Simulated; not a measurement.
SnO2 (P4_2/mnm), PBE, rigid bands: N_c = 2.00e18 cm⁻³ at 300 K and an electron conductivity mass of 0.181 mₑ along z (a = (4.77, 0.00, 0.00) Å; b = (0.00, 4.77, 0.00) Å; c = (0.00, 0.00, 3.21) Å).

For 1e16 electrons per cm³ at 300 K, place the Fermi level, estimate the Seebeck coefficient of a parabolic band with constant τ, and give mobility and conductivity for τ = 20 fs.

The level lies k_BT ln(N_c/n) = 0.137 eV below the conduction-band minimum. S ≈ −(k_B/e)[ln(N_c/n) + 5/2] = -672 μV/K, against -675 μV/K from the full bands (mean over directions). μ = eτ/m = 194 cm²/(V·s) and σ = neμ = 0.311 S/cm. τ is assumed, not computed.

Band transport and this doping are assumed; polarons and phonon drag are left out. Spin-orbit coupling is left out. Geometry: cell and atoms relaxed with PBEsol.
